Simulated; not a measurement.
**Worked sum: energy change on adding N to slab B from N2 (gas)**

This concerns the energy change on adding N to slab B from N2 (gas). Reaction: cell B + 1/2 N2 (gas) → cell A. A negative value means that the right-hand side lies lower.

A: a slab of Mo (bcc, Im-3m) cut along (100), 33 atoms, square cell of 6.32 Å (40.0 Å²), symmetry P4mm within 0.02 Å, 11.3 Å thick under 16 Å of vacuum, in-plane vectors held at the crystal's; planes from bottom to top: Mo4 × 8 | N; added, foreign or displaced atoms, above the top plane: N bound to 5 Mo at 2.13–2.19 Å; against B it holds N more, on a cell with four atoms a plane. Spin state of A with PBE: run without spin.

B: a slab of Mo (bcc, Im-3m) cut along (100), 32 atoms, square cell of 6.32 Å (40.0 Å²), symmetry P4/nmm within 0.02 Å, 10.7 Å thick under 16 Å of vacuum, in-plane vectors held at the crystal's; planes from bottom to top: Mo4 × 8; unreconstructed, as its symmetry demands, though real clean Mo(100) reconstructs on cooling by small sideways shifts of its top atoms, which this cell leaves out; spin state with PBE: run without spin.

Method: PAW, neutral cells at 0 K with nuclei at rest, on structures from PBE. The program runs with its default PAW set. Other levels take these structures. The lattices are those relaxed with PBE, so at other levels the solids can be strained. Larger cells are relaxed from a start prepared with the learned potential CHGNet, on a coarser mesh till forces fall under 0.03 eV/Å, which some starts already meet. A dispersion term (D3(BJ), or D4 for r2SCAN) was computed beside these levels and is taken off wherever the name lacks it. No Hubbard U is applied. Cell A has symmetry P4mm within 0.02 Å and got no random move, so less symmetric positions, which may lie lower, weren't tried.

Total energies of the cells in eV, at zero smearing width. They compare only within one column; the weights balance every element.

| cell | atoms | weight | r2SCAN |
|---|---|---|---|
| A: Mo(100) slab with N | 33 | +1 | -159333.09537 |
| B: Mo(100) slab | 32 | −1 | -158945.77134 |
| N2 (gas) | 2 | −1/2 | -769.61785 |

r2SCAN: (-159333.09537) − (-158945.77134) − 1/2 × (-769.61785) = -2.515 eV.

What follows from the r2SCAN value: Per mole of the reaction as written, -2.515 eV × 96.485 = -242.7 kJ.
